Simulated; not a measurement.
**Habitual settings against a tight run: a (111) slab of Sc (cut from a parent of space group no. 194; 14 atoms in the cell)**

Self-consistent single point.

```yaml
crystal:
  lattice:
    - [5.66750, 0.00000, 0.00000]
    - [2.83375, 5.54834, 0.00000]
    - [0.00000, 0.00000, 24.22090]
  atoms:
    - { symbol: Sc, position: [0.62285, 0.08762, 0.28901] }
    - { symbol: Sc, position: [0.06126, 0.54415, 0.32147] }
    - { symbol: Sc, position: [0.16633, 0.00067, 0.35393] }
    - { symbol: Sc, position: [0.60473, 0.45720, 0.38639] }
    - { symbol: Sc, position: [0.70981, 0.91372, 0.41885] }
    - { symbol: Sc, position: [0.14821, 0.37025, 0.45131] }
    - { symbol: Sc, position: [0.25328, 0.82677, 0.48377] }
    - { symbol: Sc, position: [0.69168, 0.28330, 0.51623] }
    - { symbol: Sc, position: [0.79676, 0.73982, 0.54869] }
    - { symbol: Sc, position: [0.23516, 0.19634, 0.58115] }
    - { symbol: Sc, position: [0.34023, 0.65287, 0.61361] }
    - { symbol: Sc, position: [0.77864, 0.10939, 0.64607] }
    - { symbol: Sc, position: [0.88371, 0.56592, 0.67853] }
    - { symbol: Sc, position: [0.32211, 0.02244, 0.71099] }
```

Method: PBE, PAW files (plane waves).

Base settings: basis.ecutwfc = 420 eV; kpoints.mp_grid.grid = 5 5 1; hamiltonian.xc = pbe; hamiltonian.pseudopotentials = {kind: paw} (the program's default PAW files); scf.occupations.method = cold; scf.occupations.width = 0.136 eV.

Tight run (finer mesh or higher cutoff; not a proven limit): basis.ecutwfc: 420 eV → 590 eV; kpoints.mp_grid.grid: 5 5 1 → 7 7 1; scf.convergence.dr2_threshold: default (1e-07 eV) → 1e-09 eV. It gave Fermi level (on the code's own zero) 2.55 eV; pressure averaged over the cell with its vacuum -1.10 GPa; largest force (vector length) 0.463 eV/Å.

Quick runs, as changes from the base:
- A: the base itself
- B: basis.ecutwfc: 420 eV → 250 eV; kpoints.mp_grid.grid: 5 5 1 → 1 1 1; scf.occupations.method: cold → gaussian
- C: basis.ecutwfc: 420 eV → 335 eV; kpoints.mp_grid.grid: 5 5 1 → 6 6 1; scf.occupations.width: 0.136 eV → 0.5 eV; scf.convergence.dr2_threshold: default (1e-07 eV) → 0.001 eV
- D: kpoints.mp_grid.grid: 5 5 1 → 4 4 1; scf.convergence.dr2_threshold: default (1e-07 eV) → 0.001 eV
- E: basis.ecutwfc: 420 eV → 335 eV; kpoints.mp_grid.grid: 5 5 1 → 2 2 1

Energies are extrapolated to zero smearing width, which holds to low order in the width alone.

Dashes: time of B, E, under 30 s.

The count of work is k-points × plane waves × bands × iterations; it is no time. Core times come from one kind of shared machine and are given to one figure; runs under 30 s give none.

The starting cell comes from a database of computed structures (which also holds hypothetical and non-ambient phases and stackings), without a prior relaxation at this level. The slab is cut from that crystal, and its faces are unrelaxed. Its lattice was rescaled in the plane by a random factor within 2.5 % of one.

```
run  energy less tight (meV/atom)  largest miss in a force vector (eV/Å)  count of work / tight  core time / tight (rough)
---  ----------------------------  -------------------------------------  ---------------------  -------------------------
A                             0.6                                  0.006                   0.27                        0.3
B                           453.5                                  0.774                  0.011                          –
C                             1.4                                  0.115                   0.22                        0.3
D                             1.1                                  0.012                   0.15                        0.2
E                             8.3                                  0.087                  0.069                          –
```

Among the runs at the tight run's level, the energy misses run from 0.6 to 453.5 meV/atom.

Left out of this page: 1 run of the series outside the window shown, repeating another row's setting, or not comparable.

Keys are those of the program.
